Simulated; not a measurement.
Spinel ZnAl2O4 was calculated with revPBE (plane waves, PAW).

Settings: plane-wave cutoff 520 eV, 8×8×8 k mesh, Fermi–Dirac smearing 0.01 eV, scalar-relativistic PAW data made under PBE.

On both sides of the equilibrium volume: at 9.735 Å³/atom the pressure is 3.78 GPa and the direct gap at Γ 3.946 eV; at 10.132 Å³/atom they are -3.39 GPa and 3.656 eV. The fitted bulk modulus is 179 GPa.

**Question.** Work out the volume deformation potential of this gap and its pressure coefficient, in two ways.

**Answer.** a_V = dE_g/d ln V = (3.656 − 3.946)/ln(10.132/9.735) = -7.26 eV. Since dP = −B d ln V, dE_g/dP = −a_V/B = 41 meV/GPa. Straight from the pressures: (3.946 − 3.656)/(3.78 − (-3.39)) = 40 meV/GPa. At this level and over this range the gap at Γ widens under pressure.

Note: the bulk modulus comes from volumes at which shape and atoms were relaxed.
